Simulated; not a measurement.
Starting structure for CO on the 1x1 (10-10) surface of wurtzite GaN (cut with top plane Ga + N), one in a 2x1 cell, started at the site 'hollow Ga-Ga-N-N'.

```xyz
34
Lattice="6.4370 0.0000 0.0000 0.0000 5.2431 0.0000 0.0000 0.0000 28.5000" Properties=species:S:1:pos:R:3 pbc="T T T"
Ga     1.6092     5.3905     9.8846
Ga     4.8277     5.3905     9.8846
N      1.6092     1.9573     9.6229
N      4.8277     1.9573     9.6229
Ga     0.0000     2.5832    10.4285
Ga     3.2185     2.5832    10.4285
N      0.0000     4.5528    10.5107
N      3.2185     4.5528    10.5107
Ga     0.0000     5.2433    12.4420
Ga     3.2185     5.2433    12.4420
N      0.0000     1.9626    12.3899
N      3.2185     1.9626    12.3899
Ga     1.6092     2.5945    13.2937
Ga     4.8277     2.5945    13.2937
N      1.6092     4.5739    13.3201
N      4.8277     4.5739    13.3201
Ga     1.6092     5.2160    15.2063
Ga     4.8277     5.2160    15.2063
N      1.6092     1.9523    15.1799
N      4.8277     1.9523    15.1799
Ga     0.0000     2.6217    16.0580
Ga     3.2185     2.6217    16.0580
N      0.0000     4.5842    16.1101
N      3.2185     4.5842    16.1101
Ga     0.0000     5.2047    18.0715
Ga     3.2185     5.2047    18.0715
N      0.0000     1.9312    17.9893
N      3.2185     1.9312    17.9893
Ga     1.6092     2.7690    18.6154
Ga     4.8277     2.7690    18.6154
N      1.6092     4.5788    18.8771
N      4.8277     4.5788    18.8771
C      0.1706     3.5680    20.4570
O      0.1706     3.5680    21.6070
```

Calculation: PBE with D3(BJ) dispersion (plane waves to 420 eV, PAW).

Model: 34-atom slab, 9.3 Å thick at the start under the adsorbate (thin: gaps and levels are the slab's own), 3x4x1 mesh, Fermi-Dirac 0.01 eV, dipole correction, 16 atoms held, the rest relaxed; no symmetry held; no spin, no spin-orbit, no U. Held atoms (counted from 1): 1, 2, 3, 4, 5, 6, 7, 8, 9, 10, 11, 12, 13, 14, 15, 16.

Question: Which atoms move most when this structure relaxes, how far, and what energy is gained?

Answer: the energy falls by 1.34 eV. At the end it is bonded to Ga + N. In D3-corrected PBE it is, or lies within 0.03 eV of, the lowest of the starts that converged. Moves over a fifth of the largest (Å, atoms counted from 1):

```json
[
 {"atom": "O34", "Δx": "1.45", "Δy": "-3.56", "Δz": "-0.39"},
 {"atom": "C33", "Δx": "1.44", "Δy": "-3.27", "Δz": "-0.40"}
]
```

Path of the relaxation:

```json
[
 {"step": "1", "E − E_final (eV)": "1.335"},
 {"step": "6", "E − E_final (eV)": "0.667"},
 {"step": "11", "E − E_final (eV)": "0.594"},
 {"step": "16", "E − E_final (eV)": "0.522"},
 {"step": "22", "E − E_final (eV)": "0.432"},
 {"step": "27", "E − E_final (eV)": "0.355"},
 {"step": "32", "E − E_final (eV)": "0.030"},
 {"step": "37", "E − E_final (eV)": "0.000"}
]
```
